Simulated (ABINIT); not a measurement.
Input and output of a self-consistent single point for Ba (Im-3m, 1 atom in the cell) (ABINIT).

Method: PBE, norm-conserving pseudopotentials (PseudoDojo nc-sr-05 PBE standard) (plane waves; ABINIT).

```xyz
1
Lattice="-2.4975 2.4975 2.4975 2.4975 -2.4975 2.4975 2.4975 2.4975 -2.4975" Properties=species:S:1:pos:R:3 pbc="T T T"
Ba     0.0000     0.0000     0.0000
```

Reference input (self-consistent single point, DFT, PBE, plane waves, norm-conserving pseudopotentials (PseudoDojo nc-sr-05 PBE standard)): pseudos = [Ba.upf]; ecut = 28 Ha; ixc = 11; occopt = 7; tsmear = 0.1 eV; ngkpt = 7 7 7; nshiftk = 1; shiftk = 0 0 0; potentials = PseudoDojo nc-sr-05 PBE standard; nband = 10; kptopt = 1; nstep = 60. This run's input differs from it in these lines:

```diff
@@ -17,3 +17,3 @@
 tsmear 0.1 eV
-nband 10
+nband 5
 kptopt 1
```

The program printed (abridged):

```
 wfconv:     5 bands initialized randomly with npw=  2975, for ikpt=    15
 wfconv:     5 bands initialized randomly with npw=  2986, for ikpt=    16
 wfconv:     5 bands initialized randomly with npw=  2983, for ikpt=    17
 wfconv:     5 bands initialized randomly with npw=  2978, for ikpt=    18
 wfconv:     5 bands initialized randomly with npw=  2967, for ikpt=    19
 wfconv:     5 bands initialized randomly with npw=  2956, for ikpt=    20
_setup2: Arith. and geom. avg. npw (full set) are    2975.204    2975.194
 initro: for itypat=  1, take pseudo charge density from pp file

 getcut: wavevector=  0.0000  0.0000  0.0000  ngfft=  40  40  40
         ecut(hartree)=     28.000   => boxcut(ratio)=   2.05556

 1/G**2 cut-off applied in the following step : cutoff-mode = CRYSTAL

 1/G**2 cut-off applied in the following step : cutoff-mode = CRYSTAL

 1/G**2 cut-off applied in the following step : cutoff-mode = CRYSTAL

 ITER STEP NUMBER     1
 Max number of non-self-consistent loops: 2

 newocc:
  The calling routine gives nelect=   0.10000000D+02
  The lowest bound is  -0.91837308D+00, with nelect=  0.00000000D+00
  The highest bound is   0.19901276D+00, with nelect=  0.10000000D+02

--- !BUG
src_file: m_occ.F90
src_line: 643
mpi_rank: 0
message: |

     newocc:
      The calling routine gives nelect=   0.10000000D+02
      The lowest bound is  -0.91837308D+00, with nelect=  0.00000000D+00
      The highest bound is   0.19901276D+00, with nelect=  0.10000000D+02
...

  Action: contact ABINIT group (please attach the output of `abinit -b`)

 abinit_abort: decision taken to exit. Check above messages for more info
Abort(13) on node 0 (rank 0 in comm 0): application called MPI_Abort(MPI_COMM_WORLD, 13) - process 0

--- !BUG
src_file: m_occ.F90
src_line: 643
mpi_rank: 0
message: |

     newocc:
      The calling routine gives nelect=   0.10000000D+02
      The lowest bound is  -0.91837308D+00, with nelect=  0.00000000D+00
      The highest bound is   0.19901276D+00, with nelect=  0.10000000D+02
...

  Action: contact ABINIT group (please attach the output of `abinit -b`)
```

The program stopped within the first SCF iteration, when it set the occupations: five bands just hold the ten electrons, with no empty band left for the smearing.

The starting cell has typed, rounded lattice constants, without a prior relaxation at this level. Its lattice was rescaled by up to half a per cent.
